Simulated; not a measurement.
Effect of uniaxial strain ε_xx = −0.67 % on Ru

Base system: Ru in the hcp (Mg type) structure (space group P6_3/mmc, No. 194; a = 2.691 Å, c = 4.249 Å; relaxed with 0.1 eV smearing). Axes: x lies along a and z along c of the hexagonal cell.

Now apply this change: the cell is compressed by 0.67 % along x with no lateral relaxation, atoms relaxed at fixed cell.

Method: PBEsol, no spin-orbit coupling, earlier PAW set. k-mesh 25×25×14 (Γ-centred); smearing 0.1 eV (Fermi–Dirac).

The space group becomes Cmcm (No. 63) (base: P6_3/mmc (No. 194)) and the shortest interatomic distance shrinks by 0.4 pm to 262.8 pm. The energy goes up by 1.2 meV/atom and the band gap stays zero. The stress (xx, yy, zz, yz, xz, xy; compression positive) comes out as (4.3, 1.4, 1.3, 0.0, 0.0, 0.0) GPa.

Final structure:

```
CELL_PARAMETERS angstrom
      2.67345     0.00000     0.00000
     -1.33672     2.33089     0.00000
      0.00000     0.00000     4.24919
ATOMIC_POSITIONS crystal
  Ru 0.33362 0.66723 0.75000
  Ru 0.66638 0.33277 0.25000
```

No phonon test of stability was made. All final runs are without spin polarisation.
